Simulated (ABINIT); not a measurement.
```
Te2Pt
1.0
    4.01356     0.00000     0.00000
   -2.00678     3.47585     0.00000
    0.00000     0.00000    17.26327
Pt Te
1 2
Direct
  0.99871   0.98997   0.50008
  0.32814   0.66828   0.59357
  0.67315   0.34175   0.40636
```

Level of theory: PBE, PAW (JTH v2.0 PBE PAW) (plane waves; ABINIT).

The set-up and first iterations of an ABINIT log for a sheet of Te₂Pt (3 atoms in the cell):

```
 Symmetries : space group P1 (#  1); Bravais aP (primitive triclinic)

 -outvars: echo values of preprocessed input variables --------
            acell      7.5845386334E+00  7.5845403337E+00  3.2622857985E+01 Bohr
           diemac      1.00000000E+01
             ecut      2.10000000E+01 Hartree
              ixc          11
         kptrlatt        8    0    0      0    8    0      0    0    1
          kptrlen      6.06763091E+01
            natom           3
            nband          16
            ngfft          32      32     144
          ngfftdg          48      48     192
             nkpt          34
            nstep          50
             nsym           1
           ntypat           2
           occopt           3
        pawecutdg      4.20000000E+01 Hartree
            rprim      1.0000000000E+00  0.0000000000E+00  0.0000000000E+00
                      -5.0000001250E-01  8.6602539660E-01  0.0000000000E+00
   [... lines left out ...]
                       6.7315400000E-01  3.4174799998E-01  4.0635800000E-01
            znucl       78.00000   52.00000

== DATASET  1 ==================================================================

 Exchange-correlation functional for the present dataset will be:
  GGA: Perdew-Burke-Ernzerhof functional - ixc=11
 Citation for XC functional:
  J.P.Perdew, K.Burke, M.Ernzerhof, PRL 77, 3865 (1996)

 Real(R)+Recip(G) space primitive vectors, cartesian coordinates (Bohr,Bohr^-1):
 R(1)=  7.5845386  0.0000000  0.0000000  G(1)=  0.1318472  0.0761220  0.0000000
 R(2)= -3.7922703  6.5684046  0.0000000  G(2)=  0.0000000  0.1522440  0.0000000
 R(3)=  0.0000000  0.0000000 32.6228580  G(3)=  0.0000000  0.0000000  0.0306534
 Unit cell volume ucvol=  1.6252159E+03 bohr^3
 Angles (23,13,12)=  9.00000000E+01  9.00000000E+01  1.20000001E+02 degrees

 Coarse grid specifications (used for wave-functions):

 getcut: wavevector=  0.0000  0.0000  0.0000  ngfft=  32  32 144
         ecut(hartree)=     21.000   => boxcut(ratio)=   2.04525

 Fine grid specifications (used for densities):

 getcut: wavevector=  0.0000  0.0000  0.0000  ngfft=  48  48 192
         ecut(hartree)=     42.000   => boxcut(ratio)=   2.01739

   5.54887579E+03                                ecore*ucvol(ha*bohr**3)

_setup2: Arith. and geom. avg. npw (full set) are    7471.516    7471.491
--- !BeginCycle
solver: {iscf: 17, nstep: 50, nline: 4, wfoptalg: 10, }
tolerances: {tolvrs: 1.00E-08, }
...

     iter   Etot(hartree)      deltaE(h)  residm     nres2
 ETOT  1  -43.621674743726    -4.362E+01 3.188E-02 1.488E+01
 ETOT  2  -43.798605701995    -1.769E-01 2.951E-03 2.435E+01
 ETOT  3  -43.667661927625     1.309E-01 4.586E-03 1.904E+00
 ETOT  4  -43.684917554374    -1.726E-02 5.947E-04 4.286E-01
 ETOT  5  -43.685214846904    -2.973E-04 3.631E-04 1.101E-01
```

Problem. Will this run converge, and how will it end?

Solution. The run converged in 27 iterations. Convergence of the loop says nothing yet on basis, mesh or lower states. It ends on: free energy E − TS -1188.74 eV; Fermi level (on the code's own zero) -4.35 eV; pressure averaged over the cell with its vacuum -2.61 GPa; largest force (vector length) 1.651 eV/Å. The log goes on:

```
   [... 18 lines left out ...]
 ETOT 24  -43.685287176774    -4.907E-08 4.116E-05 2.222E-08
 ETOT 25  -43.685287210517    -3.374E-08 3.509E-05 1.032E-08
 ETOT 26  -43.685287277133    -6.662E-08 1.325E-05 1.375E-08
 ETOT 27  -43.685287305528    -2.839E-08 1.403E-05 2.428E-09
 At SCF step   27       nres2   =  2.43E-09 < tolvrs=  1.00E-08 =>converged.

 Cartesian components of stress tensor (hartree/bohr^3)
  sigma(1 1)=  7.51468748E-05  sigma(3 2)= -3.43474525E-06
  sigma(2 2)=  7.20388312E-05  sigma(3 1)= -4.66760706E-06
  sigma(3 3)=  1.18833698E-04  sigma(2 1)=  2.15610678E-06

 ----iterations are completed or convergence reached----

 reduced coordinates (array xred) for    3 atoms
      -0.001292999998     -0.010031999992      0.500077000001
       0.328138999991      0.668283999979      0.593565000002
       0.673153999997      0.341747999980      0.406358000000
 cartesian forces (eV/Angstrom) at end:
    1     -0.17751914058424     0.40753765447323    -0.01051990979624
    2      0.15322395027978    -0.15692671160340    -1.62083470178859
    3      0.02429519030446    -0.25061094286983     1.63135461158483
 frms,max,avg= 7.8864394E-01 1.6313546E+00   2.011E-04 -7.085E-05  4.298E-05 e/A
   [... lines left out ...]
 Fermi (or HOMO) energy (hartree) =  -0.15980   Average Vxc (hartree)=  -0.15197
   [... lines left out ...]
local_psp           : -1.93222304939180E+02
internal            : -4.36839927115529E+01
'-kT*entropy'       : -1.30719518679051E-03
total_energy        : -4.36852999067397E+01
total_energy_eV     : -1.18873746480152E+03
...

-Cartesian components of stress tensor (GPa)         [Pressure= -2.6089E+00 GPa]
- sigma(1 1)=  2.21089702E+00  sigma(3 2)= -1.01053677E-01
- sigma(2 2)=  2.11945523E+00  sigma(3 1)= -1.37325718E-01
- sigma(3 3)=  3.49620750E+00  sigma(2 1)=  6.34348408E-02

 Calculation completed.
```

The starting cell was generated: these elements placed on a structure prototype, without a prior relaxation; it need not be a known phase or ordering of this composition. For this run, on top of that: atoms moved at random. Spin polarisation is off. Forces in this geometry exceed 1 eV/Å.

The run was DFT, PBE, plane waves, PAW (JTH v2.0 PBE PAW). Main settings of its input:

- pseudos = [Pt.GGA_PBE-JTH.xml, Te.GGA_PBE-JTH.xml]
- ecut = 21 Ha
- pawecutdg = 42 Ha
- ixc = 11
- occopt = 3
- tsmear = 0.1 eV
- ngkpt = 8 8 1
- nshiftk = 1
- shiftk = 0 0 0
- potentials = JTH v2.0 PBE PAW
- nband = 16
- kptopt = 1

These are the values that this program gave, and no reference: the one-centre exchange-correlation terms come from a truncated expansion.
